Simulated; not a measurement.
Cell and atoms of liquid or glassy (it is in mid-quench) Si₂₃O₄₈AlH: The frame is taken from the quench, at a set temperature of 2537 K (mean kinetic temperature of the ramp that ends there 2810 K), run with the CHGNet potential and a short-range wall. O atoms were pushed apart under 1.9 Å during the dynamics, to hinder bonds among them. The volume is set by the preparation, not predicted. It is a model cell: composition and starting density were chosen by hand, and all elements were melted together. The stretch lasted under a few ps.

```
CELL_PARAMETERS angstrom
     10.27373     0.00000     0.00000
      0.00000    10.27373     0.00000
      0.00000     0.00000    10.27373
ATOMIC_POSITIONS crystal
  Si 0.66576 0.66399 0.81598
  Si 0.62813 0.64048 0.27186
  Si 0.55768 0.18724 0.61558
  Si 0.99819 0.98775 0.32147
  Si 0.43614 0.65742 0.02973
  Si 0.93839 0.70637 0.22931
  Si 0.81796 0.30990 0.00943
  Si 0.52922 0.37752 0.37475
  Si 0.80453 0.45489 0.46422
  Si 0.70158 0.74281 0.53142
  Si 0.15409 0.23532 0.79632
  Si 0.27662 0.42024 0.78538
  Si 0.27262 0.30906 0.33350
  Si 0.98614 0.41437 0.26449
  Si 0.27343 0.01677 0.41664
  Si 0.53408 0.35004 0.89207
  Si 0.95051 0.77545 0.91895
  Si 0.73086 0.99755 0.41596
  Si 0.33728 0.01278 0.69604
  Si 0.78652 0.37508 0.72157
  Si 0.24012 0.73695 0.83542
  Si 0.96374 0.08104 0.01570
  Si 0.45836 0.20556 0.14522
  O  0.52439 0.24948 0.47538
  O  0.41279 0.51271 0.06394
  O  0.57012 0.26050 0.24121
  O  0.80293 0.73692 0.87159
  O  0.86090 0.05803 0.33716
  O  0.50361 0.03504 0.11721
  O  0.82076 0.16076 0.05216
  O  0.04806 0.02886 0.17037
  O  0.55842 0.49268 0.26099
  O  0.63293 0.43936 0.48957
  O  0.32184 0.75833 0.00349
  O  0.32591 0.22948 0.21324
  O  0.23545 0.32897 0.90921
  O  0.98719 0.83468 0.30223
  O  0.35832 0.43302 0.39197
  O  0.53966 0.70615 0.15253
  O  0.34162 0.94190 0.55459
  O  0.99020 0.70276 0.07326
  O  0.94992 0.94546 0.91039
  O  0.79931 0.60088 0.50716
  O  0.21219 0.09352 0.75487
  O  0.53378 0.65670 0.89333
  O  0.33287 0.92556 0.28644
  O  0.33045 0.85852 0.77668
  O  0.57164 0.71427 0.40752
  O  0.47325 0.10982 0.71474
  O  0.30431 0.18046 0.43160
  O  0.09084 0.74967 0.79815
  O  0.78099 0.85964 0.46933
  O  0.12411 0.01402 0.39279
  O  0.64336 0.28698 0.72237
  O  0.04839 0.16657 0.89841
  O  0.57559 0.97754 0.36953
  O  0.94081 0.36875 0.12352
  O  0.68690 0.07785 0.55197
  O  0.25025 0.58346 0.79680
  O  0.18626 0.34233 0.66505
  O  0.01331 0.57117 0.30077
  O  0.65639 0.74687 0.68616
  O  0.84429 0.32410 0.84882
  O  0.12329 0.35081 0.34647
  O  0.86761 0.37186 0.59442
  O  0.78251 0.65542 0.28126
  O  0.74517 0.52050 0.76105
  O  0.45686 0.25728 0.98474
  O  0.44073 0.41445 0.76007
  O  0.66953 0.37358 0.98259
  O  0.82611 0.39567 0.33557
  Al 0.47081 0.91165 0.21982
  H  0.33573 0.48669 0.10221
```

Level of theory: PBE, scalar-relativistic without spin-orbit coupling (plane waves to 420 eV, PAW). Sampling: the zone centre alone; Fermi-Dirac width 0.1 eV; no spin polarisation.

Question: What static pressure (without the ions' kinetic part) does the frame have on this sampling and cutoff?

Answer: -3.75 GPa

Question: What forces act on the atoms?

Answer: 
```json
[
 {"atom": "Si1", "Fx": "4.87", "Fy": "-2.28", "Fz": "-1.86"},
 {"atom": "Si2", "Fx": "-3.75", "Fy": "-2.22", "Fz": "2.65"},
 {"atom": "Si3", "Fx": "5.95", "Fy": "-0.04", "Fz": "-5.06"},
 {"atom": "Si4", "Fx": "-1.47", "Fy": "0.19", "Fz": "-5.21"},
 {"atom": "Si5", "Fx": "3.23", "Fy": "2.88", "Fz": "-0.56"},
 {"atom": "Si6", "Fx": "-0.06", "Fy": "-3.10", "Fz": "1.17"},
 {"atom": "Si7", "Fx": "0.10", "Fy": "1.97", "Fz": "-1.11"},
 {"atom": "Si8", "Fx": "0.96", "Fy": "0.59", "Fz": "0.24"},
 {"atom": "Si9", "Fx": "-6.35", "Fy": "1.30", "Fz": "8.23"},
 {"atom": "Si10", "Fx": "-1.41", "Fy": "-4.47", "Fz": "-2.25"},
 {"atom": "Si11", "Fx": "-0.51", "Fy": "-2.21", "Fz": "1.65"},
 {"atom": "Si12", "Fx": "1.58", "Fy": "3.94", "Fz": "-1.55"},
 {"atom": "Si13", "Fx": "0.99", "Fy": "-0.34", "Fz": "4.54"},
 {"atom": "Si14", "Fx": "-0.14", "Fy": "0.95", "Fz": "2.95"},
 {"atom": "Si15", "Fx": "5.31", "Fy": "-0.01", "Fz": "-1.03"},
 {"atom": "Si16", "Fx": "1.75", "Fy": "-0.01", "Fz": "-2.20"},
 {"atom": "Si17", "Fx": "1.10", "Fy": "1.93", "Fz": "-0.20"},
 {"atom": "Si18", "Fx": "-5.08", "Fy": "2.63", "Fz": "1.68"},
 {"atom": "Si19", "Fx": "0.45", "Fy": "-2.43", "Fz": "1.36"},
 {"atom": "Si20", "Fx": "-3.86", "Fy": "1.33", "Fz": "-0.27"},
 {"atom": "Si21", "Fx": "3.05", "Fy": "1.76", "Fz": "0.88"},
 {"atom": "Si22", "Fx": "1.85", "Fy": "-2.24", "Fz": "-0.16"},
 {"atom": "Si23", "Fx": "5.15", "Fy": "-4.51", "Fz": "-1.93"},
 {"atom": "O24", "Fx": "-1.16", "Fy": "-1.63", "Fz": "2.34"},
 {"atom": "O25", "Fx": "0.74", "Fy": "-2.02", "Fz": "-1.57"},
 {"atom": "O26", "Fx": "-0.92", "Fy": "0.94", "Fz": "0.39"},
 {"atom": "O27", "Fx": "0.68", "Fy": "-0.36", "Fz": "1.42"},
 {"atom": "O28", "Fx": "-1.50", "Fy": "0.08", "Fz": "1.29"},
 {"atom": "O29", "Fx": "-1.07", "Fy": "3.60", "Fz": "-1.22"},
 {"atom": "O30", "Fx": "1.74", "Fy": "-2.05", "Fz": "-0.52"},
 {"atom": "O31", "Fx": "-2.18", "Fy": "2.04", "Fz": "-4.29"},
 {"atom": "O32", "Fx": "1.95", "Fy": "2.43", "Fz": "0.01"},
 {"atom": "O33", "Fx": "2.19", "Fy": "0.30", "Fz": "-1.28"},
 {"atom": "O34", "Fx": "-1.81", "Fy": "-0.87", "Fz": "-1.65"},
 {"atom": "O35", "Fx": "-2.78", "Fy": "0.71", "Fz": "-2.85"},
 {"atom": "O36", "Fx": "-1.05", "Fy": "0.14", "Fz": "-1.68"},
 {"atom": "O37", "Fx": "-0.82", "Fy": "-2.51", "Fz": "0.05"},
 {"atom": "O38", "Fx": "1.24", "Fy": "-2.28", "Fz": "-1.46"},
 {"atom": "O39", "Fx": "-1.07", "Fy": "2.82", "Fz": "-1.39"},
 {"atom": "O40", "Fx": "-1.86", "Fy": "2.25", "Fz": "-2.19"},
 {"atom": "O41", "Fx": "-1.53", "Fy": "1.26", "Fz": "-1.66"},
 {"atom": "O42", "Fx": "-0.17", "Fy": "-0.92", "Fz": "2.69"},
 {"atom": "O43", "Fx": "0.51", "Fy": "4.81", "Fz": "1.76"},
 {"atom": "O44", "Fx": "1.38", "Fy": "-0.31", "Fz": "-1.25"},
 {"atom": "O45", "Fx": "-0.71", "Fy": "-0.37", "Fz": "1.72"},
 {"atom": "O46", "Fx": "-5.37", "Fy": "1.39", "Fz": "4.21"},
 {"atom": "O47", "Fx": "-0.51", "Fy": "0.89", "Fz": "-0.13"},
 {"atom": "O48", "Fx": "2.48", "Fy": "-0.08", "Fz": "1.40"},
 {"atom": "O49", "Fx": "-3.55", "Fy": "-2.39", "Fz": "1.40"},
 {"atom": "O50", "Fx": "-1.80", "Fy": "-2.41", "Fz": "0.63"},
 {"atom": "O51", "Fx": "-4.77", "Fy": "1.14", "Fz": "3.26"},
 {"atom": "O52", "Fx": "1.50", "Fy": "-0.85", "Fz": "1.07"},
 {"atom": "O53", "Fx": "0.00", "Fy": "0.53", "Fz": "3.51"},
 {"atom": "O54", "Fx": "-0.77", "Fy": "-0.45", "Fz": "0.84"},
 {"atom": "O55", "Fx": "-1.30", "Fy": "0.50", "Fz": "1.51"},
 {"atom": "O56", "Fx": "1.83", "Fy": "-1.07", "Fz": "-2.69"},
 {"atom": "O57", "Fx": "-1.37", "Fy": "-0.45", "Fz": "-3.40"},
 {"atom": "O58", "Fx": "-0.27", "Fy": "1.68", "Fz": "1.47"},
 {"atom": "O59", "Fx": "1.20", "Fy": "-2.26", "Fz": "0.13"},
 {"atom": "O60", "Fx": "0.04", "Fy": "-0.33", "Fz": "3.64"},
 {"atom": "O61", "Fx": "-0.42", "Fy": "0.55", "Fz": "-2.01"},
 {"atom": "O62", "Fx": "-0.81", "Fy": "1.13", "Fz": "-3.12"},
 {"atom": "O63", "Fx": "4.14", "Fy": "-2.01", "Fz": "4.08"},
 {"atom": "O64", "Fx": "-4.12", "Fy": "0.61", "Fz": "-2.51"},
 {"atom": "O65", "Fx": "1.29", "Fy": "-0.14", "Fz": "-2.67"},
 {"atom": "O66", "Fx": "2.57", "Fy": "1.79", "Fz": "-3.74"},
 {"atom": "O67", "Fx": "-2.47", "Fy": "2.97", "Fz": "1.34"},
 {"atom": "O68", "Fx": "-0.65", "Fy": "-1.12", "Fz": "1.18"},
 {"atom": "O69", "Fx": "0.08", "Fy": "-0.96", "Fz": "3.11"},
 {"atom": "O70", "Fx": "-0.84", "Fy": "0.63", "Fz": "0.74"},
 {"atom": "O71", "Fx": "5.14", "Fy": "-3.00", "Fz": "-6.26"},
 {"atom": "Al72", "Fx": "5.28", "Fy": "0.96", "Fz": "1.26"},
 {"atom": "H73", "Fx": "-2.06", "Fy": "-0.97", "Fz": "1.13"}
]
```
(forces in eV/Å)
